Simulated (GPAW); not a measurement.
```
YSF
1.0
    3.76469     0.00000     0.00000
    0.00000     3.76469     0.00000
    0.00000     0.00000     6.81165
Y S F
2 2 2
Direct
  0.00000   0.50000   0.22723
  0.50000   0.00000   0.77277
  0.00000   0.50000   0.64557
  0.50000   0.00000   0.35443
  0.00000   0.00000   0.00000
  0.50000   0.50000   0.00000
```

Method of the run: LDA (Perdew-Wang 92), GPAW PAW datasets LDA (gpaw-data 1.0.1) (plane waves; GPAW).

The set-up and first iterations of a GPAW log for YSF (P4/nmm, 6 atoms in the cell):

```
Input parameters:
  convergence: {bands: -4,
                density: 1e-05,
                energy: 1e-05}
  kpts: {gamma: True,
         size: (6, 6, 4)}
  maxiter: 150
  mode: {ecut: 950.0,
         name: pw}
  nbands: -6
  occupations: {fixmagmom: False,
                name: fermi-dirac,
                width: 0.0}
  symmetry: {symmorphic: False,
             tolerance: 0.0005}

species:
  Y:
    name: Yttrium
    Z: 39.0
    valence: 11
    core: 28
    charge: 0.0
    file: Y.LDA.gz

    # Using partial waves for Y as LCAO basis

  S:
    name: Sulfur
    Z: 16.0
    valence: 6
    core: 10
    charge: 0.0
    file: S.LDA.gz

    # Using partial waves for S as LCAO basis

  F:
    name: Fluorine
    Z: 9.0
    valence: 7
    core: 2
    charge: 0.0
    file: F.LDA.gz

    # Using partial waves for F as LCAO basis

Reference energy: -211022.858317  # eV

Spin-paired calculation

Convergence criteria:
   [... lines left out ...]

Density mixing:
  Method: separate
  Backend: pulay
  Linear mixing parameter: 0.05
  old densities: 5
  Damping of long wavelength oscillations: 50

Hamiltonian:
  XC and Coulomb potentials evaluated on a 56*56*98 grid
  External potential:
    NoExternalPotential

Number of atoms: 6
Number of atomic orbitals: 42
Number of bands in calculation: 30
Number of valence electrons: 48
Bands to converge: 26

Density initialized from atomic densities
  30 bands from LCAO basis set

Atomic positions and initial magnetic moments

Positions:
   0 Y      0.000000    1.882345    1.547811    ( 0.0000,  0.0000,  0.0000)
   1 Y      1.882345    0.000000    5.263840    ( 0.0000,  0.0000,  0.0000)
   2 S      0.000000    1.882345    4.397398    ( 0.0000,  0.0000,  0.0000)
   3 S      1.882345    0.000000    2.414253    ( 0.0000,  0.0000,  0.0000)
   4 F      0.000000    0.000000    0.000000    ( 0.0000,  0.0000,  0.0000)
   5 F      1.882345    1.882345    0.000000    ( 0.0000,  0.0000,  0.0000)

Unit cell:
           periodic     x           y           z      points  spacing
  1. axis:    yes    3.764689    0.000000    0.000000    28     0.1345
  2. axis:    yes    0.000000    3.764689    0.000000    28     0.1345
  3. axis:    yes    0.000000    0.000000    6.811651    49     0.1390

  Lengths:   3.764689   3.764689   6.811651
  Angles:   90.000000  90.000000  90.000000

Effective grid spacing dv^(1/3) = 0.1360
     iter     time        total  log10-change:
                         energy   eigst   dens
iter:   1 --:--:--   -45.039761   +0.20
iter:   2 --:--:--   -44.664659   -0.69  -1.14
iter:   3 --:--:--   -43.521940   -0.46  -1.19
iter:   4 --:--:--   -43.520115   -0.93  -1.46
iter:   5 --:--:--   -43.659891   -1.06  -1.58
```

Question: Will this run converge, and how will it end?

Answer: The run converged in 31 iterations. Convergence of the loop says nothing yet on basis, mesh or lower states. It ends on: free energy E − TS (from the program's reference atoms) -43.4962 eV; top of the valence band (on the code's own zero) 6.90 eV; gap on the k-point mesh 1.16 eV; largest force (vector length) 0.217 eV/Å. The log goes on:

```
   [... 4 lines left out ...]
iter:  10 --:--:--   -43.496822   -3.30  -2.65
iter:  11 --:--:--   -43.500397   -3.09  -2.87
iter:  12 --:--:--   -43.496476   -2.56  -2.58
   [... lines left out ...]
iter:  17 --:--:--   -43.496231c  -4.38  -3.41
iter:  18 --:--:--   -43.496229c  -5.47  -3.98
iter:  19 --:--:--   -43.496258c  -4.48  -3.98
iter:  20 --:--:--   -43.496219c  -4.88  -3.58
iter:  21 --:--:--   -43.496219c  -5.87  -4.88
iter:  22 --:--:--   -43.496219c  -6.20  -4.95
iter:  23 --:--:--   -43.496219c  -6.18  -4.80
iter:  24 --:--:--   -43.496219c  -6.37  -5.03c
iter:  25 --:--:--   -43.496219c  -6.65  -4.90
iter:  26 --:--:--   -43.496219c  -6.90  -5.06c
iter:  27 --:--:--   -43.496219c  -6.83  -5.14c
iter:  28 --:--:--   -43.496219c  -7.02  -5.06c
iter:  29 --:--:--   -43.496219c  -7.20  -5.54c
iter:  30 --:--:--   -43.496219c  -7.34  -5.23c
iter:  31 --:--:--   -43.496219c  -7.72c -5.94c
Converged after 31 iterations.

Dipole moment: (0.000010, 0.000010, -0.000000) |e|*Ang

Energy contributions relative to reference atoms: (reference = -211022.858317)

Kinetic:        +26.496367
Potential:      -29.773688
External:        +0.000000
XC:             -39.964423
Entropy (-ST):   +0.000000
Local:           -0.254475
SIC:             +0.000000
--------------------------
Free energy:    -43.496219
Extrapolated:   -43.496219

Showing only first 2 kpts
 Kpt  Band  Eigenvalues  Occupancy
  0    22      6.90471    2.00000
  0    23      6.90471    2.00000
  0    24      8.06264    0.00000
  0    25      9.83396    0.00000

  1    22      6.87221    2.00000
  1    23      6.87221    2.00000
  1    24      8.26459    0.00000
  1    25      9.53810    0.00000

Fermi level: 7.48367

Gap: 1.158 eV
Transition (v -> c):
  (s=0, k=0, n=23, [0.00, 0.00, 0.00]) -> (s=0, k=0, n=24, [0.00, 0.00, 0.00])
No difference between direct/indirect transitions
Energy (eV): -43.496219

Forces in eV/Ang:
  0 Y     0.00000    0.00000   -0.21713
  1 Y     0.00000    0.00000    0.21713
  2 S     0.00000    0.00000   -0.07539
  3 S     0.00000    0.00000    0.07539
  4 F     0.00000    0.00000    0.00000
  5 F     0.00000    0.00000    0.00000

Stress tensor:
     0.041866     0.000000     0.000000
     0.000000     0.041866     0.000000
     0.000000     0.000000     0.042330
Stress (GPa, Voigt): [6.7076 6.7076 6.782  0.     0.     0.    ]
```

For comparison: a first run (DFT PBEsol, plane waves, GPAW PAW datasets PBEsol (made by gpaw-setup)) was changed to give this one (xc: PBEsol → LDA; potentials: GPAW PAW datasets LDA (gpaw-data 1.0.1)), and from it to this one the largest force goes from 0.122 to 0.217 eV/Å and the gap on the mesh goes from 1.205 to 1.158 eV.

The starting cell comes from a database of computed structures (which also holds hypothetical and non-ambient phases and stackings), without a prior relaxation at this level. Its lattice was rescaled by a random factor within 2.5 % of one.

The run was DFT LDA (Perdew-Wang 92), plane waves, GPAW PAW datasets LDA (gpaw-data 1.0.1). Main settings of its input:

```
setting                          value
-------------------  -----------------
mode                                pw
ecut                            950 eV
xc                                 LDA
kpts                             6 6 4
mesh shift (steps)               0 0 0
occupations.name           fermi-dirac
occupations.width                 0 eV
nbands                              -6
convergence.density   1e-05 e/electron
convergence.energy   1e-05 eV/electron
convergence.bands                   -4
symmetry.symmorphic              false
```
